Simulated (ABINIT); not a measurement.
Worked example: self-consistent single point of LiAsF6 (P1, 8 atoms in the cell) in ABINIT.

Method: PBEsol, norm-conserving pseudopotentials (PseudoDojo nc-sr-04 PBEsol standard) (plane waves; ABINIT 10.0.3).

The change in words: atoms moved at random. Reference geometry:
```
LiAsF6
1.0
    2.47442     1.42860     4.37938
   -2.47442     1.42860     4.37938
    0.00000    -2.85721     4.37938
Li As F
1 1 6
Direct
  0.50000   0.50000   0.50000
  0.00000   0.00000   0.00000
  0.88810   0.64998   0.22923
  0.11190   0.35002   0.77077
  0.22923   0.88810   0.64998
  0.77077   0.11190   0.35002
  0.64998   0.22923   0.88810
  0.35002   0.77077   0.11190
```

Reference input (self-consistent single point, DFT, PBEsol, plane waves, norm-conserving pseudopotentials (PseudoDojo nc-sr-04 PBEsol standard)): pseudos = [Li.upf, As.upf, F.upf]; ecut = 42 Ha; ixc = -116133; occopt = 1; ngkpt = 4 4 4; nshiftk = 1; shiftk = 0 0 0; potentials = PseudoDojo nc-sr-04 PBEsol standard; nband = 33; kptopt = 1; nstep = 50; tolvrs = 1e-12. This run's input differs from it in these lines:

```diff
@@ -5,5 +5,5 @@
 rprim
-         2.4744170106    1.4286050991    4.3793780744
-        -2.4744170106    1.4286050991    4.3793780744
-        -0.0000000000   -2.8572108825    4.3793778512
+         2.4744170000    1.4286050000    4.3793780000
+        -2.4744170000    1.4286050000    4.3793780000
+         0.0000000000   -2.8572110000    4.3793780000
 natom 8
@@ -13,10 +13,10 @@
 xcart
-        -0.0000000000   -0.0000006466   12.4137375243
-         0.0000000000    0.0000000000    0.0000000000
-         1.1134561158    2.9146118968   14.6259236337
-        -1.1134561158   -2.9146131899   10.2015514149
-        -3.0808566624   -0.4930258088   14.6259234562
-         3.0808566624    0.4930245156   10.2015515924
-         1.9674005466   -2.4215883734   14.6259233558
-        -1.9674005466    2.4215870802   10.2015516928
+        -0.1362811587    0.0446975338   12.4696738256
+         4.5798652275    2.5959588603    8.2656788547
+         1.1715597198    3.0497679662   14.7796303800
+        -1.1035056459   -2.8638379994   10.1785944281
+        -3.0583091197   -0.5135436688   14.5343763056
+         3.0637987090    0.3558754967   10.1664703445
+         1.9928050856   -2.4069700077   14.6368723984
+        -1.8339576935    2.4377146956   10.1406828737
 ecut 42 Ha
```

The program printed (abridged):

```
--- !BeginCycle
solver: {iscf: 7, nstep: 50, nline: 4, wfoptalg: 0, }
tolerances: {tolvrs: 1.00E-12, }
...

     iter   Etot(hartree)      deltaE(h)  residm     vres2
 ETOT  1  -257.39579114613    -2.574E+02 9.638E-01 2.331E+03
 ETOT  2  -260.54234122730    -3.147E+00 2.517E-02 9.633E+02
 ETOT  3  -260.60996840509    -6.763E-02 1.198E-02 6.338E+01
 ETOT  4  -260.61792875608    -7.960E-03 5.047E-03 1.148E+01
 ETOT  5  -260.61789069574     3.806E-05 2.896E-03 2.333E+00
   [... 11 lines left out ...]
 ETOT 17  -260.61823543197    -1.535E-12 5.075E-05 1.673E-11
 ETOT 18  -260.61823543197    -3.467E-12 3.680E-05 2.663E-12
 ETOT 19  -260.61823543197     4.889E-12 3.257E-05 1.191E-12
 ETOT 20  -260.61823543197     2.103E-12 2.473E-05 4.664E-14
 At SCF step   20       vres2   =  4.66E-14 < tolvrs=  1.00E-12 =>converged.

 Cartesian components of stress tensor (hartree/bohr^3)
  sigma(1 1)=  9.40665636E-05  sigma(3 2)= -1.32559518E-04
  sigma(2 2)=  6.57229486E-06  sigma(3 1)=  1.81808626E-05
  sigma(3 3)= -2.08794078E-05  sigma(2 1)=  8.30881082E-05

 ----iterations are completed or convergence reached----

 reduced coordinates (array xred) for    8 atoms
       0.490439997860      0.519584997730      0.496733997824
       0.982911995702      0.003464999982      0.012396999945
       0.908847996027      0.658298997123      0.218732999050
       0.115173999499      0.351168998467      0.763575996657
       0.226686999005      0.880734996157      0.648822997162
       0.759065996689      0.103843999544      0.365543998402
   [... lines left out ...]
 Fermi (or HOMO) energy (hartree) =  -0.07186   Average Vxc (hartree)=  -0.35359
   [... lines left out ...]
total_energy        : -2.60618235431966E+02
total_energy_eV     : -7.09178284525508E+03
band_energy         : -3.26021877366772E+01
...

-Cartesian components of stress tensor (GPa)         [Pressure= -7.8220E-01 GPa]
- sigma(1 1)=  2.76753339E+00  sigma(3 2)= -3.90003502E+00
- sigma(2 2)=  1.93363558E-01  sigma(3 1)=  5.34899354E-01
- sigma(3 3)= -6.14293282E-01  sigma(2 1)=  2.44453613E+00

 Calculation completed.
```

The run converged in 20 iterations. Against the reference run the free energy rises by 45.7 meV/atom, the pressure goes from -1.91 to -0.78 GPa, the largest force goes from 0.471 to 4.094 eV/Å and the gap on the mesh goes from 5.193 to 4.818 eV.

The starting cell comes from a database of computed structures (which also holds hypothetical and non-ambient phases and stackings), without a prior relaxation at this level. Its lattice was rescaled by a random factor within 2.5 % of one. For this run, on top of that: atoms moved at random. Forces in this geometry exceed 1 eV/Å.

Cost on one core of a shared machine: roughly 7 min.
